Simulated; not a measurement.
Step by step: reaction energy

Subject: the reaction energy. Reaction: 1/3 HC24 (P1) + 1/2 H2 (gas) → 4/3 HC6 (Cm). A negative value means that the right-hand side lies lower.

HC6 (Cm), 14 atoms in the primitive cell, half of the conventional one; this is a structure built by hand that this text hasn't matched to a measured one. Conventional cell: a = 12.8465 Å, b = 2.4675 Å, c = 7.5482 Å, α = γ = 90.00°, β = 92.36°.

HC24 (P1), 25 atoms in the cell; this is a structure built by hand that this text hasn't matched to a measured one. Conventional cell: a = 4.9400 Å, b = 6.5353 Å, c = 6.8255 Å, α = 89.84°, β = 89.99°, γ = 79.09°.

The program with PAW potentials; structures come from PBE+D3(BJ) relaxations, nuclei static, no net charge. HC24 has an odd number of electrons per cell, and hydrogen bound to a carbon layer can leave a magnetic moment; magnetic and non-magnetic states aren't compared here, so a lower state could shift the reaction energy. The program runs with its default PAW set. Other levels take these structures, unless marked own geometry. The lattices are those relaxed with PBE+D3(BJ), so at other levels the solids can be strained, which adds to the spread. Larger cells are relaxed from a start prepared with the learned potential CHGNet, on a coarser mesh till forces fall under 0.03 eV/Å, which some starts already meet. A dispersion term (D3(BJ), or D4 for r2SCAN) was computed beside these levels and is taken off wherever the name lacks it.

Total energies of the cells in eV, at zero smearing width. They compare only within one column; the weights balance every element.

| cell | atoms | weight | PBE | r2SCAN+D4 (own geometry) |
|---|---|---|---|---|
| HC6 (Cm) | 14 | +2 | -3042.56659 | -3052.33522 |
| HC24 (P1) | 25 | −1 | -6036.61177 | -6056.08506 |
| H2 (gas) | 2 | −3/2 | -31.74439 | -31.89183 |

PBE: 2 × (-3042.56659) − (-6036.61177) − 3/2 × (-31.74439) = -0.905 eV; dividing by 3 gives -0.30 eV.

r2SCAN+D4 (own geometry): 2 × (-3052.33522) − (-6056.08506) − 3/2 × (-31.89183) = -0.748 eV; dividing by 3 gives -0.25 eV.

What follows from the PBE value: Per mole of the reaction as written, -0.302 eV × 96.485 = -29.1 kJ.
